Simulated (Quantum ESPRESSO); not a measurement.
The steps of a band-structure calculation for AgF₂ (P2_1/c, 6 atoms in the cell) with Quantum ESPRESSO.

Method of the run: PBEsol, GBRV 1.5 ultrasoft (PBESOL) pseudopotentials (plane waves; Quantum ESPRESSO).

Step 1 (scf):

```fortran
&CONTROL
  calculation = 'scf'
  prefix = 'AgF2'
  outdir = './work'
  pseudo_dir = './'
  verbosity = 'high'
  tprnfor = .true.
  tstress = .true.
/
&SYSTEM
  ibrav = 0
  nat = 6
  ntyp = 2
  ecutwfc = 40
  ecutrho = 320
  occupations = 'smearing'
  smearing = 'fermi-dirac'
  degauss = 0.0036749
  nbnd = 39
/
&ELECTRONS
  conv_thr = 1.0d-9
/
ATOMIC_SPECIES
Ag   107.8682  ag_pbesol_v1.4.uspp.F.UPF
F     18.9984  f_pbesol_v1.4.uspp.F.UPF
ATOMIC_POSITIONS {crystal}
Ag    0.0000000000    0.5000000000    0.5000000000
Ag    0.0000000000    0.0000000000    0.0000000000
F     0.7661500000    0.2066100000    0.1973100000
F     0.2338500000    0.7933900000    0.8026900000
F     0.2338500000    0.7066100000    0.3026900000
F     0.7661500000    0.2933900000    0.6973100000
K_POINTS {automatic}
7 4 4  0 0 0
CELL_PARAMETERS {bohr}
   6.9568188579     0.0000000000     0.0000000000
   0.0000000000     9.8065258539     0.0000000000
  -6.6719218577     0.0000000000     8.7320691534
```

Step 2 (bands):

```fortran
&CONTROL
  calculation = 'bands'
  prefix = 'AgF2'
  outdir = './work'
  pseudo_dir = './'
  verbosity = 'high'
/
&SYSTEM
  ibrav = 0
  nat = 6
  ntyp = 2
  ecutwfc = 40
  ecutrho = 320
  occupations = 'smearing'
  smearing = 'fermi-dirac'
  degauss = 0.0036749
  nbnd = 42
/
&ELECTRONS
  conv_thr = 1.0d-9
  startingwfc = 'random'
  diago_thr_init = 1.0d-6
  diagonalization = 'cg'
/
ATOMIC_SPECIES
Ag   107.8682  ag_pbesol_v1.4.uspp.F.UPF
F     18.9984  f_pbesol_v1.4.uspp.F.UPF
ATOMIC_POSITIONS {crystal}
Ag    0.0000000000    0.5000000000    0.5000000000
Ag    0.0000000000    0.0000000000    0.0000000000
F     0.7661500000    0.2066100000    0.1973100000
F     0.2338500000    0.7933900000    0.8026900000
F     0.2338500000    0.7066100000    0.3026900000
F     0.7661500000    0.2933900000    0.6973100000
K_POINTS {crystal_b}
14
  0.00000000   0.00000000   0.00000000   7  ! G
  0.00000000   0.00000000  -0.50000000   8  ! Y
 -0.48753551   0.00000000  -0.03243014   2  ! H
 -0.50000000   0.00000000   0.00000000   6  ! C
 -0.50000000  -0.50000000   0.00000000   2  ! E
 -0.51246449  -0.50000000   0.03243014   7  ! M1
 -0.50000000  -0.50000000   0.50000000   6  ! A
 -0.50000000   0.00000000   0.50000000   7  ! X
 -0.51246449   0.00000000   0.03243014   1  ! H1
 -0.48753551  -0.50000000  -0.03243014   8  ! M
  0.00000000  -0.50000000  -0.50000000   7  ! D
  0.00000000  -0.50000000   0.00000000   1  ! Z
  0.00000000   0.00000000  -0.50000000   6  ! Y
  0.00000000  -0.50000000  -0.50000000   1  ! D
CELL_PARAMETERS {bohr}
   6.9568188579     0.0000000000     0.0000000000
   0.0000000000     9.8065258539     0.0000000000
  -6.6719218577     0.0000000000     8.7320691534
```

Step 3 (bands.x):

```fortran
&BANDS
  prefix = 'AgF2'
  outdir = './work'
  filband = 'bands.dat'
  lsym = .false.
/
```

Output of bands (abridged):

```
     Atomic positions and unit cell read from directory:
     ./work/AgF2.save/

     Message from routine setup:
     using ibrav=0 with symmetry is DISCOURAGED, use correct ibrav instead
     G-vector sticks info
     --------------------
     sticks:   dense  smooth     PW     G-vecs:    dense   smooth      PW
     Sum        1737     867    263                57579    20355    3423

     bravais-lattice index     =            0
   [... lines left out ...]
     unit-cell volume          =     595.7212 (a.u.)^3
     number of k points=    69  Fermi-Dirac smearing, width (Ry)=  0.0037
   [... lines left out ...]

     Smooth grid:    20355 G-vectors     FFT dimensions: (  30,  40,  48)

     The potential is recalculated from file :
     ./work/AgF2.save/charge-density

     Band Structure Calculation
     CG style diagonalization

     ethr =  1.00E-06,  avg # of iterations = 24.4

     End of band structure calculation

          k = 0.0000 0.0000 0.0000 (  2519 PWs)   bands (ev):

   -84.8685 -84.8684 -48.5575 -48.5555 -48.5084 -48.5063 -48.0390 -48.0389
   -16.6609 -16.2598 -16.2307 -16.1360  -0.9554  -0.8019   0.3850   0.6445
     0.9892   1.2872   1.5785   2.0019   2.6966   2.7118   2.8756   2.9219
     3.0221   3.0524   3.1790   3.2073   3.7476   4.0027   4.5781   5.1091
     5.4405   6.7539   8.3935  13.9438  13.9482  14.4557  17.4835  18.5429
    19.0746  19.1651

          k = 0.0000 0.0000-0.0569 (  2513 PWs)   bands (ev):

   -84.8685 -84.8684 -48.5574 -48.5555 -48.5084 -48.5063 -48.0389 -48.0388
   -16.6548 -16.2603 -16.2308 -16.1419  -0.9378  -0.7790   0.3973   0.6519
     0.9895   1.2549   1.5350   1.9707   2.5323   2.7402   2.8201   2.9486
     3.0573   3.0982   3.2124   3.3037   3.7537   4.0202   4.5627   5.1002
     5.4348   6.7262   8.4633  13.8035  13.9870  14.5205  17.5153  18.1702
    19.1602  19.3895

   [... 67 blocks of this kind left out ...]
```

Output of bands.x (abridged):

```
     Reading xml data from directory:

     ./work/AgF2.save/

     G-vector sticks info
     --------------------
     sticks:   dense  smooth     PW     G-vecs:    dense   smooth      PW
     Sum        1737     867    263                57579    20355    3423

     Reading collected, re-writing distributed wavefunctions
     high-symmetry point:  0.0000 0.0000 0.0000   x coordinate   0.0000
     high-symmetry point:  0.0000 0.0000-0.3983   x coordinate   0.3983
     high-symmetry point: -0.4875 0.0000-0.3983   x coordinate   0.8859
     high-symmetry point: -0.5000 0.0000-0.3820   x coordinate   0.9064
     high-symmetry point: -0.5000-0.3547-0.3820   x coordinate   0.9064
     high-symmetry point: -0.5125-0.3547-0.3657   x coordinate   0.9269
   [... 3 lines left out ...]
     high-symmetry point: -0.4875-0.3547-0.3983   x coordinate   0.9269
     high-symmetry point:  0.0000-0.3547-0.3983   x coordinate   0.9269
     high-symmetry point:  0.0000-0.3547 0.0000   x coordinate   0.9269
     high-symmetry point:  0.0000 0.0000-0.3983   x coordinate   0.9269
     high-symmetry point:  0.0000-0.3547-0.3983   x coordinate   0.9269

     Plottable bands (eV) written to file bands.dat.gnu
     Bands written to file bands.dat

   JOB DONE.
```

The starting cell comes from a database of computed structures (which also holds hypothetical and non-ambient phases and stackings), without a prior relaxation at this level. The run gives no clean gap (levels at the Fermi energy touch, overlap or are partly filled at this smearing), which alone does not show that the compound is a metal: the run is not spin-polarised, while Ag²⁺ (d⁹) carries a moment and AgF₂ is an antiferromagnetic insulator.

The x coordinate from bands.x stands still from C to E and from M1 onwards. bands.x takes a k-step much longer than the one before it as a break in the path, and the short segments H–C and E–M1 have very small steps. Those stretches therefore collapse to zero length in bands.dat.gnu and need a rebuilt x axis before plotting.
